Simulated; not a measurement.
# Input and output of a self-consistent single point for MgB₂ (P1, 3 atoms in the cell) (unnamed code)

Method of the run: PBEsol, PAW files made with PBE (plane waves; the unnamed code).

This input was run:

Unnamed-code input:
```yaml
crystal:
  lattice:
    - [3.062760, 0.000000, 0.000000]
    - [-1.531380, 2.652428, 0.000000]
    - [0.000000, 0.000000, 3.520870]
  atoms:
    - { symbol: Mg, position: [-0.000385, -0.004485, 0.005899] }
    - { symbol: B, position: [0.667433, 0.336768, 0.499014] }
    - { symbol: B, position: [0.332951, 0.667717, 0.495087] }
basis:
  ecutwfc: 420.0
kpoints:
  mp_grid: { grid: [8, 8, 6] }
hamiltonian:
  xc: pbesol
  pseudopotentials: { paw: { folder: ./paw }, kind: paw }
scf:
  occupations: { method: cold, width: 0.272 }
output:
  forces: true
  eigenvalues: true
  stress: true
```

Log, with long lists cut:

```
WARN dft: RAYON_NUM_THREADS=1 ignored (pool sized by the plan → 1); use --threads N
Pseudopotentials: kind: paw
Pseudopotential: Mg, paw, valence charge 10
Pseudopotential: B, paw, valence charge 3
Crystal: 3 atoms, lattice volume = 28.603 Å³
Basis set: ecut = 420 eV, 563 PW (Γ), exchange–correlation on 48×48×48 points (8 copies of the dense FFT grid, shifted against one another)
Bands: 12, of which v1, the nominal top of the filled ones, is band 8 counted from 1 (7 counted from 0)
Symmetry: 1 space group operations
Space group: P1 (ITA 1), of the structure as read, at distance tolerance 3.1e-5 Å
k-points: 196 of 384 (time reversal used)
PAW frozen core: Mg, regenerated for the run's functional, and the local potential with it
PAW frozen core: B, regenerated for the run's functional, and the local potential with it
Initial density: superposition of atomic densities (chi_scale 0.1, normalization cell, long waves kept (reshape's long-wave potential 0.00 eV rms))
Initial wavefunctions: pseudopotential atomic-orbital guess
Eigensolver: davidson
Functional: x = pbesol(κ = 0.804, μ = 0.12345679012345678), c = pbesol(β = 0.046)
SCF iter   1: F=—  HF=-2218.800283 eV  |F-HF|=—  |Δ(HF+E_count)|=         —  Δρ=7.77e-2  dr2=2.88e0  ethr=3.10e-3  ⟨swp⟩=5.0  Hψ=12125  notcnv=0
all-band conjugate gradients solve this SCF's bands
preconditioner: auto → none
SCF iter   2: F=—  HF=-2218.176389 eV  |F-HF|=—  |Δ(HF+E_count)|=   6.24e-1  S|Δr|=    0.00e0  Δρ=4.55e-2  dr2=1.10e0  ethr=3.10e-3  ⟨swp⟩=2.0  Hψ=4736  notcnv=0
SCF iter   3: F=—  HF=-2217.786769 eV  |F-HF|=—  |Δ(HF+E_count)|=   3.90e-1  S|Δr|=    0.00e0  Δρ=8.90e-3  dr2=2.59e-2  ethr=3.10e-3  ⟨swp⟩=2.5  Hψ=4125  notcnv=0
SCF iter   4: F=—  HF=-2217.779965 eV  |F-HF|=—  |Δ(HF+E_count)|=   6.80e-3  S|Δr|=    0.00e0  Δρ=1.21e-3  dr2=8.41e-4  ethr=1.62e-4  ⟨swp⟩=1.5  Hψ=3952  notcnv=0
SCF iter   5: F=—  HF=-2217.779731 eV  |F-HF|=—  |Δ(HF+E_count)|=   2.34e-4  S|Δr|=    0.00e0  Δρ=3.73e-4  dr2=6.95e-5  ethr=5.26e-6  ⟨swp⟩=2.6  Hψ=3773  notcnv=0
SCF iter   6: F=—  HF=-2217.779713 eV  |F-HF|=—  |Δ(HF+E_count)|=   1.83e-5  S|Δr|=    0.00e0  Δρ=7.27e-5  dr2=1.95e-6  ethr=4.34e-7  ⟨swp⟩=2.1  Hψ=2934  notcnv=0
SCF iter   7: F=-2217.779712 eV  HF=-2217.779712 eV  |F-HF|=1.63e-8  |Δ(HF+E_count)|=   5.18e-7  S|Δr|=    0.00e0  Δρ=1.00e-5  dr2=3.05e-8  ethr=6.25e-10  ⟨swp⟩=4.7  Hψ=13071  notcnv=0
SCF 1 converged in 7 iterations: F = -2217.779712 eV  dr2 = 3.05e-8
SCF converged after 7 iterations
Stability not checked (fill_not_monotonic)
Free energy (F): -2217.779712 eV
Harris-Foulkes:  -2217.779712 eV  (|F-HF|=1.63e-8)
Internal energy: -2217.768177 eV  (E = F + TS)
E sigma→0 (E₀):  -2217.775867 eV
Entropy (-TS):   -0.011535 eV (-3.845 meV/atom)
Fermi energy:    9.300165 eV
Step filling:    the computed levels leave a gap of 0.0006 eV = 0.0 smearing widths
--- Per-component energies (eV) ---
  E_band       = -290.486174
  E_kinetic    = 169.350255
  E_local      = -1601.735038  (includes V_loc(G=0)·N_el)
  E_nonlocal   = 211.460340
  E_hartree    = 544.516217
  E_xc         = -92.474643
  E_vxc        = -112.399600  (∫ρ·V_xc dr)
  E_paw        = -439.226731  (= ΣΔE_a)
  E_vpaw       = -46.195251  (= ΣTr[D̂ρ^β])
  E_aug_tail   = -0.000167  (compensation charges beyond the density's cutoff)
  E_ewald      = -1009.746694
  E_core_change = 0.088284  (= ΣΔE_core)
  E_smearing   = -0.011535  (= −TS)
  E_closure    = -0.000000  (closes the sum)
  Σ components = -2217.779712   (vs F -2217.779712, Δ=0.00e0)
--- Forces (eV/Å), atoms counted from 1 ---
  atom   1  Mg    -0.03996014     0.08442714    -0.21044473
  atom   2  B      0.01997302    -0.07083765    -0.02483501
  atom   3  B      0.01998816    -0.01358788     0.23543222
  max |Σ_I F_I| component: 1.52e-4 eV/Å
--- Stress (GPa, compression-positive) ---
        0.715566      -0.006502       0.036194
       -0.006502       0.415884      -0.072520
        0.036194      -0.072520      -2.277438
  P = ⅓ Tr σ = -0.3820 GPa (-3.820 kbar)
  The stress holds the Pulay correction. Without it, at fixed plane waves, as pw.x and ABINIT print it: P = -0.4978 GPa
--- Band table (eV; the first three rows and the last of 196) ---
  k-point 0: bands = ["-65.4509", "-32.3899", "-32.3894", "-32.3784", "-3.2055", "6.2602", "9.6678", "9.7457", "10.8357", "15.6451", "15.7418", "17.6517"]
  k-point 1: bands = ["-65.4508", "-32.3898", "-32.3893", "-32.3804", "-2.9675", "4.7580", "9.7544", "9.8335", "12.8975", "15.7185", "15.8167", "17.5811"]
  k-point 2: bands = ["-65.4507", "-32.3895", "-32.3890", "-32.3843", "-2.3537", "2.7218", "9.9381", "10.0194", "15.8755", "15.9777", "16.5596", "17.4504"]
  k-point 195: bands = ["-65.4468", "-32.4325", "-32.3994", "-32.3790", "1.7360", "2.3087", "5.7001", "7.4158", "7.9605", "15.1150", "18.1504", "18.2883"]
```

The run converged in 7 iterations.

The starting cell comes from a database of computed structures (which also holds hypothetical and non-ambient phases and stackings), without a prior relaxation at this level. Its atoms were displaced at random from the sites of space group no. 191. The unnamed code's pressure includes its estimate of the finite-basis (Pulay) stress.
